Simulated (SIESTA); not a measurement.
## Convergence study of shifted k-point meshes for PbTe (I4mm, 2 atoms in the cell)

```yaml
crystal:
  lattice:
    - [0.00000, 3.22031, 3.22031]
    - [3.22031, 0.00000, 3.22031]
    - [3.22031, 3.22031, 0.00000]
  atoms:
    - { symbol: Te, position: [0.50776, 0.50776, 0.49224] }
    - { symbol: Pb, position: [0.00000, 0.00000, 0.00000] }
```

Method: GGA PBE, numerical atomic orbitals DZP, PseudoDojo PBE standard norm-conserving potentials (rewritten from UPF to PSML) (SIESTA 5.4.2).

Base settings: XC.functional = GGA; XC.authors = PBE; potentials = PseudoDojo PBE standard; PAO.BasisSize = DZP; PAO.EnergyShift = 0.01 Ry; MeshCutoff = 400 Ry; kgrid.MonkhorstPack = 7 7 7; OccupationFunction = FD; ElectronicTemperature = 0.05 eV; MaxSCFIterations = 150.

Shifted meshes do not hold Γ, so a gap read on them misses any band edge there.

Only quantities that move along the ladder and can be compared are tabulated.

Core times come from one kind of shared machine, to one figure; runs under 30 s give none.

The starting cell has typed, rounded lattice constants, without a prior relaxation at this level. Its lattice was rescaled by up to half a per cent. One atom was moved a little off its site on purpose. Spin-orbit coupling is off. Values carry the incompleteness of an atom-centred basis. In the base run, with a pressure of about 3 GPa the cell is away from its equilibrium volume at this level.

Steps (kgrid.MonkhorstPack): 2 2 2 shifted by 0.5 0.5 0.5; 3 3 3 shifted by 0.5 0.5 0.5; 4 4 4 shifted by 0.5 0.5 0.5; 5 5 5 shifted by 0.5 0.5 0.5; 6 6 6 shifted by 0.5 0.5 0.5; 7 7 7 shifted by 0.5 0.5 0.5; 8 8 8 shifted by 0.5 0.5 0.5; 9 9 9 shifted by 0.5 0.5 0.5; 10 10 10 shifted by 0.5 0.5 0.5; 12 12 12 shifted by 0.5 0.5 0.5; 13 13 13 shifted by 0.5 0.5 0.5; 14 14 14 shifted by 0.5 0.5 0.5; 16 16 16 shifted by 0.5 0.5 0.5; 17 17 17 shifted by 0.5 0.5 0.5; 19 19 19 shifted by 0.5 0.5 0.5.

Problem. What is the coarsest kgrid.MonkhorstPack that holds the forces within 0.01 eV/Å of the last step, with all finer ones?

Solution. 6 6 6 shifted by 0.5 0.5 0.5; the step before is off by 0.015 eV/Å.

Problem. What is the coarsest kgrid.MonkhorstPack that holds the pressure within 1 GPa of the last step, with all finer ones?

Solution. 3 3 3 shifted by 0.5 0.5 0.5; the step before is off by 1.8 GPa.

```tsv
kgrid.MonkhorstPack	free energy less the last step's (meV/atom)	pressure (GPa)	largest difference of a force vector from the last step's (eV/Å)	gap on the mesh (eV)	core time / last (rough)
2 2 2 shifted by 0.5 0.5 0.5	-281.37	1.28	0.076	3.021	–
3 3 3 shifted by 0.5 0.5 0.5	40.08	3.32	0.062	0.835	–
4 4 4 shifted by 0.5 0.5 0.5	-3.83	3.09	0.021	1.456	–
5 5 5 shifted by 0.5 0.5 0.5	-0.14	3.07	0.015	0.826	–
6 6 6 shifted by 0.5 0.5 0.5	-0.18	3.07	0.008	1.191	–
7 7 7 shifted by 0.5 0.5 0.5	0.24	3.08	0.005	0.822	–
8 8 8 shifted by 0.5 0.5 0.5	-0.18	3.07	0.003	1.043	–
9 9 9 shifted by 0.5 0.5 0.5	0.07	3.07	0.002	0.822	–
10 10 10 shifted by 0.5 0.5 0.5	-0.02	3.07	0.001	0.968	–
12 12 12 shifted by 0.5 0.5 0.5	0.00	3.07	0.000	0.926	–
13 13 13 shifted by 0.5 0.5 0.5	0.00	3.07	0.000	0.822	–
14 14 14 shifted by 0.5 0.5 0.5	0.00	3.07	0.000	0.899	–
16 16 16 shifted by 0.5 0.5 0.5	0.00	3.07	0.000	0.881	0.7
17 17 17 shifted by 0.5 0.5 0.5	0.00	3.07	0.000	0.822	0.8
19 19 19 shifted by 0.5 0.5 0.5	0.00	3.07	0.000	0.822	1
```

The gap on the mesh jumps up and down from mesh to mesh; it is no smooth measure of convergence.
